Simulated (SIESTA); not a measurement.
**Worked example: self-consistent single point of Ba (Im-3m, 1 atom in the cell) in SIESTA**

Computed with GGA PBE, numerical atomic orbitals DZP, PseudoDojo PBE standard norm-conserving potentials (rewritten from UPF to PSML) (SIESTA 5.4.2).

The input file:

```
# files in the folder: Ba.psml (PseudoDojo PBE standard)
SystemName  Ba
SystemLabel Ba

NumberOfAtoms                1
NumberOfSpecies              1
%block ChemicalSpeciesLabel
  1 56 Ba
%endblock ChemicalSpeciesLabel
LatticeConstant              1.0 Ang
%block LatticeVectors
    -2.507992000    2.507992000    2.507992000
     2.507992000   -2.507992000    2.507992000
     2.507992000    2.507992000   -2.507992000
%endblock LatticeVectors
AtomicCoordinatesFormat      Fractional
%block AtomicCoordinatesAndAtomicSpecies
     0.000000000    0.000000000    0.000000000  1
%endblock AtomicCoordinatesAndAtomicSpecies

XC.functional                GGA
XC.authors                   PBE
PAO.BasisSize                DZP
PAO.EnergyShift              0.01 Ry
MeshCutoff                   400 Ry
%block kgrid.MonkhorstPack
    8   0   0  0.0
    0   8   0  0.0
    0   0   8  0.0
%endblock kgrid.MonkhorstPack
OccupationFunction           MP
OccupationMPOrder            0
ElectronicTemperature        100.0 meV

MaxSCFIterations             150
SCF.Mixer.Method             Pulay
SCF.Mixer.Weight             0.2
SCF.Mixer.History            6
SCF.DM.Tolerance             1.0E-04
Diag.ParallelOverK           true
WriteForces                  true
Charge.Mulliken              end
```

Output (repeated stretches shortened):

```
reinit: Reading from file input.fdf

reinit: System Name: Ba
reinit: System Label: Ba

coor:   Atomic-coordinates input format  =     Fractional

siesta: Atomic coordinates (Bohr) and species
siesta:      0.00000   0.00000   0.00000  1        1

siesta: System type = bulk

initatomlists: Number of atoms, orbitals, and projectors:      1     9    18

siesta: ******************** Simulation parameters ****************************
redata: Spin configuration                          = none
redata: Time-Reversal Symmetry                      = T
redata: Number of Atomic Species                    =        1
redata: Mesh Cutoff                                 =   400.0000 Ry
redata: Net charge of the system                    =     0.0000 |e|
redata: Min. number of SCF Iter                     =        0
redata: Max. number of SCF Iter                     =      150
redata: SCF convergence failure will abort job
redata: SCF mix quantity                            = Hamiltonian
redata: Mix DM or H after convergence               =   F
redata: Recompute H after scf cycle                 =   F
redata: Mix DM in first SCF step                    =   T
redata: No kicks to SCF
redata: DM Mixing Weight for Kicks                  =     0.5000
redata: Require Harris convergence for SCF          =   F
redata: Harris energy tolerance for SCF             =     0.000100 eV
redata: Require DM convergence for SCF              =   T
redata: DM tolerance for SCF                        =     0.000100
redata: Require EDM convergence for SCF             =   F
redata: EDM tolerance for SCF                       =     0.001000 eV
redata: Require H convergence for SCF               =   T
redata: Hamiltonian tolerance for SCF               =     0.001000 eV
redata: Require (free) Energy convergence for SCF   =   F
redata: (free) Energy tolerance for SCF             =     0.000100 eV
redata: Using DFT-D3 dispersion                     =   F
redata: Using Saved Data (generic)                  =   F
redata: Method of Calculation                       = Diagonalization
redata: Electronic Temperature                      =  1160.4518 K
redata: Number of TDED substeps                     =        3
redata: Dynamics option                             = Single-point calculation
redata: Save all siesta data in one NC              =   F
redata: ***********************************************************************

%block SCF.Mixers
  Pulay
%endblock SCF.Mixers

%block SCF.Mixer.Pulay
  # Mixing method
  method pulay
  variant stable

  # Mixing options
  weight 0.2000
  weight.linear 0.2000
  history 6
%endblock SCF.Mixer.Pulay

DM_history_depth set to one: no extrapolation allowed by default for geometry relaxation
Size of DM history Fstack: 1
Total number of electrons:    10.000000
Total ionic charge:    10.000000

* ProcessorY, Blocksize:    1  10

* Orbital distribution balance (max,min):     9     9

k-point displ. along   1 input, could be:     0.00    0.50
k-point displ. along   2 input, could be:     0.00    0.50
k-point displ. along   3 input, could be:     0.00    0.50
 Kpoints in:          320 . Kpoints trimmed:          296

siesta: k-grid: Number of k-points = 296
siesta: k-points from Monkhorst-Pack grid
siesta: k-cutoff (effective) =    17.376 Ang
siesta: k-point supercell and displacements
siesta: k-grid:     8     0     0      0.000
siesta: k-grid:     0     8     0      0.000
siesta: k-grid:     0     0     8      0.000

diag: Algorithm                                     = D&C
diag: Parallel over k                               =   F
diag: Use parallel 2D distribution                  =   F
diag: Parallel block-size                           = 10
diag: Parallel distribution                         =     1 x     1
diag: Used triangular part                          = Lower
diag: Absolute tolerance                            =  0.100E-15
diag: Orthogonalization factor                      =  0.100E-05
diag: Memory factor                                 =  1.0000

superc: Internal auxiliary supercell:     5 x     5 x     5  =     125
superc: Number of atoms, orbitals, and projectors:    125   1125   2250

                        Single-point calculation

superc: Internal auxiliary supercell:     5 x     5 x     5  =     125
superc: Number of atoms, orbitals, and projectors:    125   1125   2250

outcell: Unit cell vectors (Ang):
       -2.507992    2.507992    2.507992
        2.507992   -2.507992    2.507992
        2.507992    2.507992   -2.507992

outcell: Cell vector modules (Ang)   :    4.343970    4.343970    4.343970
outcell: Cell angles (23,13,12) (deg):    109.4712    109.4712    109.4712
outcell: Cell volume (Ang**3)        :     63.1013
new_DM -- step:     1
Initializing Density Matrix...

Attempting to read DM from file... Failed...
DM filled with atomic data:

InitMesh: MESH = 48 x 48 x 48 = 110592
InitMesh: Mesh cutoff (required, used) =   400.000   506.177 Ry

stepf: Methfessel-Paxton step function
       Using Hermite-Gauss polynomials of order  0

        iscf     Eharris(eV)        E_KS(eV)     FreeEng(eV)     dDmax    Ef(eV) dHmax(eV)
   scf:    1     -757.094336     -759.910854     -759.920017  0.473573 -2.307521  1.748564
   scf:    2     -759.961946     -759.936779     -759.945804  0.041873 -2.335472  1.308881
   scf:    3     -759.994649     -759.968667     -759.977349  0.110431 -2.413143  0.016368
   scf:    4     -759.968676     -759.968680     -759.977304  0.007957 -2.422710  0.057374
   scf:    5     -759.968773     -759.968731     -759.977361  0.003826 -2.420415  0.004072
   scf:    6     -759.968733     -759.968732     -759.977362  0.000240 -2.420238  0.000235
mix: Pulay -- inversion failed, > SVD [rank/size] 3 / 5
   scf:    7     -759.968732     -759.968732     -759.977362  0.000006 -2.420243  0.000131

SCF Convergence by DM+H criterion
max |DM_out - DM_in|         :     0.0000061744
max |H_out - H_in|      (eV) :     0.0001307416
SCF cycle converged after 7 iterations

Using DM_out to compute the final energy and forces

siesta: E_KS(eV) =             -759.9687

siesta: E_KS - E_eggbox =      -759.9687

siesta: Atomic forces (eV/Ang):
     1    0.000000   -0.000000    0.000000
   Tot    0.000000   -0.000000    0.000000
   Max    0.000000
   Res    0.000000    sqrt( Sum f_i^2 / 3N )
   Max    0.000000    constrained

Stress tensor Voigt[x,y,z,yz,xz,xy] (kbar):      -58.85      -58.85      -58.85        0.00        0.00        0.00
(Free)E + p*V (eV/cell)     -757.6595
Target enthalpy (eV/cell)     -759.9774

siesta: Program's energy decomposition (eV):
siesta: Ebs     =      -182.570018
siesta: Eions   =      1211.044012
siesta: Ena     =       335.798025
siesta: Ekin    =       176.169207
siesta: Enl     =       103.711062
siesta: Eso     =         0.000000
siesta: Edftu   =         0.000000
siesta: DEna    =        11.969942
siesta: DUscf   =         0.220072
siesta: DUext   =         0.000000
siesta: Ex      =      -161.174341
siesta: Ec      =       -15.618686
siesta: Exc     =      -176.793027
siesta: Eharris =      -759.968732
siesta: Etot    =      -759.968732
siesta: FreeEng =      -759.977362

siesta: Stress tensor (static) (eV/Ang**3):
siesta:    -0.036732    0.000000    0.000000
siesta:     0.000000   -0.036732    0.000000
siesta:     0.000000    0.000000   -0.036732

siesta: Cell volume =         63.101318 Ang**3

siesta: Pressure (static):
siesta:                Solid            Molecule  Units
siesta:           0.00040006          0.00040006  Ry/Bohr**3
siesta:           0.03673207          0.03673207  eV/Ang**3
siesta:          58.85125948         58.85125948  kBar

mulliken: Atomic and Orbital Populations:

Species: Ba
Atom  Qatom  Qorb
               5s      6s      6s      5py     5pz     5px     6py     6pz
               6px
   1 10.000   2.001   1.513  -0.243   2.028   2.028   2.028   0.215   0.215
              0.215

mulliken: Qtot =       10.000

Mulliken Atomic Populations:
Atom #   charge [q] valence [e]  Species
     1    -0.000000   10.000000  Ba
 Total    -0.000000
```

The run converged in 7 iterations.

The starting cell has typed, rounded lattice constants, without a prior relaxation at this level. Its lattice was rescaled by a random factor within 2.5 % of one. The automatic DZP basis holds only s and p functions here, as the Mulliken table shows. Barium's bonding needs 5d functions as well, so the energy, the Fermi level and the pressure of about 6 GPa carry a large basis error. The pressure shouldn't be read as a sign that the cell is far from barium's real equilibrium volume. Add a 5d shell to the basis before using such values.
